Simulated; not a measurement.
Q: Name crystals whose hole conductivity mass lies between 0.3 and 0.47 mₑ and whose Seebeck coefficient, p-type 1e19 cm⁻³ lies between 200 and 320 μV/K, by PBEsol, rigid bands.

A: Many crystals can fit; among those computed here:
- RuP2 (Pnnm): 0.32 mₑ, 318 μV/K
- Si (Fd-3m): 0.32 mₑ, 319 μV/K
- Ca₃PN (Pm-3m): 0.38 mₑ, 252 μV/K

Masses are for dilute carriers at 300 K, harmonic means over directions unless an axis is named. Seebeck coefficients are for the stated density at 300 K, with one relaxation time for all states and whether or not that doping can be reached. Spin-orbit coupling is left out.

Formula and space group known from diffraction (Crystallography Open Database), not checked to be the room-temperature form: Ca3PN (Pm-3m), RuP2 (Pnnm).
